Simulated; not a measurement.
A stack in vacuum: Al-slab (√3×√3) on Co-slab (2×2), started at antiparallel, no shift (layers strained to one cell; started ferromagnetic); the local minimum reached from a spacing of 2.3 Å, and another start can end elsewhere.

All values below come from PBE+D3(BJ) (plane waves to 420 eV, PAW). No spin–orbit coupling. Its k-point mesh 9×9×1, Fermi–Dirac width 0.05 eV. A dipole correction is on.

Problem. Predict its spacing and binding.

Solution. 
* **gap between facing atomic planes**: 2.05 Å
* **step of the vacuum level across the stack (top less bottom)**: -0.93 eV
* **in-plane strain of Al-slab against the same thin slab relaxed alone**: +2.4 %
* **interaction energy of the frozen layers**: -255.7 meV/Å²
* **interaction energy without the D3 term at this geometry**: -186.8 meV/Å²
* **work functions of the lower and upper faces**: 5.06 and 4.13 eV
